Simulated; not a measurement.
Worked example: self-consistent single point of a (001) slab of InAgTe2 (cut from a parent of space group no. 122; 16 atoms in the cell) in the unnamed code.

Method: PBE, default PAW files with large cores (plane waves; the unnamed code).

```xyz
16
Lattice="6.4354 0.0000 0.0000 0.0000 6.4354 0.0000 0.0000 0.0000 25.2599" Properties=species:S:1:pos:R:3 pbc="T T T"
In     3.2177     3.2177    18.2599
In     3.2177     0.0000     8.6086
In     0.0000     0.0000    11.8257
In     0.0000     3.2177    15.0428
Ag     0.0000     0.0000    18.2599
Ag     0.0000     3.2177     8.6086
Ag     3.2177     3.2177    11.8257
Ag     3.2177     0.0000    15.0428
Te     1.5854     1.6088     7.0000
Te     4.8265     1.6323    10.2172
Te     4.8500     4.8265     7.0000
Te     1.6088     4.8030    10.2172
Te     4.8030     4.8265    13.4343
Te     1.6088     4.8500    16.6514
Te     1.6323     1.6088    13.4343
Te     4.8265     1.5854    16.6514
```

Reference input (self-consistent single point, DFT, PBE, plane waves, default PAW files): basis.ecutwfc = 420 eV; kpoints.mp_grid.grid = 3 3 1; hamiltonian.xc = pbe; hamiltonian.pseudopotentials = {kind: paw} (the program's default PAW files); scf.occupations.method = gaussian; scf.occupations.width = 0.05 eV. This run's input differs from it in these lines:

Unnamed-code input:
```diff
@@ -22,4 +22,2 @@
     - { symbol: Te, position_ang: [4.826522, 1.585351, 16.651402] }
-basis:
-  ecutwfc: 420.0
 kpoints:
@@ -31,2 +29,3 @@
     kind: paw
+    core: large
 scf:
```

The program printed (abridged):

```
SCF iter   1: F=—  HF=-92316.504028 eV  |F-HF|=—  |Δ(HF+E_count)|=         —  Δρ=2.07e-2  dr2=3.51e1  ethr=3.10e-3  ⟨swp⟩=7.0  Hψ=2184  notcnv=0  defer=17
all-band conjugate gradients solve this SCF's bands
preconditioner: auto → LDOS
SCF iter   2: F=—  HF=-92315.192136 eV  |F-HF|=—  |Δ(HF+E_count)|=    1.31e0  Δρ=1.13e-2  dr2=6.28e0  ethr=3.10e-3  ⟨swp⟩=3.0  Hψ=1044  notcnv=0  defer=58
   [... lines left out ...]
SCF iter  12: F=—  HF=-92314.246710 eV  |F-HF|=—  |Δ(HF+E_count)|=   1.29e-4  Δρ=9.80e-6  dr2=3.79e-6  ethr=1.31e-8  ⟨swp⟩=2.0  Hψ=723  notcnv=0  defer=56
SCF iter  13: F=—  HF=-92314.246711 eV  |F-HF|=—  |Δ(HF+E_count)|=   2.18e-7  Δρ=4.57e-6  dr2=9.03e-7  ethr=2.15e-9  ⟨swp⟩=2.0  Hψ=662  notcnv=0  defer=56
SCF iter  14: F=—  HF=-92314.246711 eV  |F-HF|=—  |Δ(HF+E_count)|=   4.21e-8  Δρ=2.32e-6  dr2=2.62e-7  ethr=5.13e-10  ⟨swp⟩=2.2  Hψ=762  notcnv=0  defer=56
SCF iter  15: F=-92314.246711 eV  HF=-92314.246711 eV  |F-HF|=1.90e-8  |Δ(HF+E_count)|=   4.47e-9  Δρ=1.05e-6  dr2=4.57e-8  ethr=5.68e-11  ⟨swp⟩=17.6  Hψ=3078  notcnv=0
SCF 1 converged in 15 iterations: F = -92314.246711 eV  dr2 = 4.57e-8
Free energy (F): -92314.246711 eV
Internal energy: -92314.222709 eV  (E = F + TS)
E sigma→0 (E₀):  -92314.234710 eV
Entropy (-TS):   -0.024001 eV (-1.500 meV/atom)
Fermi energy:    0.747476 eV
--- Forces (eV/Å), atoms counted from 1 ---
  atom   1  In     0.00000000     0.00000000     1.53034517
  atom   2  In     0.00000000     0.00000000    -0.58124150
  atom   3  In     0.00000000     0.00000000    -0.16803713
  atom   4  In     0.00000000     0.00000000    -0.18697117
  atom   5  Ag     0.00000000     0.00000000    -0.66306571
  atom   6  Ag     0.00000000     0.00000000    -0.25553278
  atom   7  Ag     0.00000000     0.00000000    -0.06626849
  atom   8  Ag     0.00000000     0.00000000    -0.04706149
   [... lines left out ...]
  atom  16  Te     0.39577056    -0.54501050    -0.06272508
--- Stress (GPa, compression-positive) ---
        0.694702      -0.068375       0.000000
       -0.068375       0.652148       0.000000
        0.000000       0.000000       0.967463
  P = ⅓ Tr σ = 0.7714 GPa (7.714 kbar)
  The stress holds the Pulay correction. Without it, at fixed plane waves, as pw.x and ABINIT print it: P = 0.7565 GPa
```

The run converged in 15 iterations. Against the reference run the largest force moves little (1.527 to 1.530 eV/Å). The full log also holds: “WARN basis.ecutwfc = 420 eV, the default”.

The starting cell comes from a database of computed structures (which also holds hypothetical and non-ambient phases and stackings), without a prior relaxation at this level. The slab is cut from that crystal, and its faces are unrelaxed. Its lattice was rescaled in the plane by a random factor within 2.5 % of one. Spin-orbit coupling is off. Spin polarisation is off, though cut faces can carry moments; the slab shows no gap. The two faces of this cut differ, and no dipole correction was used. Forces in this geometry exceed 1 eV/Å.

Cost on one core of a shared machine: roughly 60 s.
